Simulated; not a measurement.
Relaxation of the outer planes of the (100) surface of alpha gallium in its 1x1 cell, outermost plane spacing 2.29 Å in the ideal cut.

These are PBE (plane waves to 420 eV, PAW) values and carry that method's errors.

Model: 24-atom slab, 11.4 Å thick at the start, 8x5x1 mesh, Fermi-Dirac 0.1 eV, dipole correction, all atoms relaxed; symmetry of the start imposed; no spin, no spin-orbit, no U. The outermost atoms move by 0.22 Å, mostly sideways within their plane, which the plane spacings don't show. The slab has only six planes, and the spacing at its middle, which would stay bulk-like in a thick slab, shrinks by more than either change listed here. The signs and sizes of these small changes may therefore owe to the slab's thinness.

```json
[
 {"plane": "1", "atoms": "4 Ga", "bulk spacing to the next (Å)": "2.289", "relaxed spacing (Å)": "2.290", "change (%)": "0.1", "rumpling (Å)": "0.00"},
 {"plane": "2", "atoms": "4 Ga", "bulk spacing to the next (Å)": "2.289", "relaxed spacing (Å)": "2.280", "change (%)": "-0.4", "rumpling (Å)": "0.00"}
]
```
